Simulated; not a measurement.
Start from MgSe in the rock salt structure (space group Fm-3m, No. 225; a = 5.508 Å). Axes: x, y, z lie along the cube axes.

Method: PBE, spin-orbit coupling left out.

Strains are applied to the cell and any free atomic positions relax; under biaxial strain the out-of-plane vector relaxes too.

One change was made to it. Results:

```tsv
quantity	base	after
smallest direct gap	2.40 eV	2.23 eV
energy relative to the base (free energy F)	0 meV/atom	+3.5 meV/atom
```

**Question.** Which of these changes matches the shifts?
A. biaxial strain +2.00 %, plane normal [001], relaxed out of plane
B. biaxial strain −1.00 %, plane normal [001], relaxed out of plane
C. biaxial strain +3.00 %, plane normal [001], relaxed out of plane
D. biaxial strain −3.00 %, plane normal [001], relaxed out of plane
E. biaxial strain +1.50 %, plane normal [001], relaxed out of plane

**Answer.** E, biaxial strain +1.50 %, plane normal [001], relaxed out of plane. For comparison, the energy relative to the base in the other runs: biaxial strain −1.00 %, plane normal [001], relaxed out of plane gives +1.8 meV/atom; biaxial strain +3.00 %, plane normal [001], relaxed out of plane gives +13 meV/atom; biaxial strain +2.00 %, plane normal [001], relaxed out of plane gives +6.1 meV/atom; biaxial strain −3.00 %, plane normal [001], relaxed out of plane gives +17 meV/atom.

Whether these cells are dynamically stable was not tested.
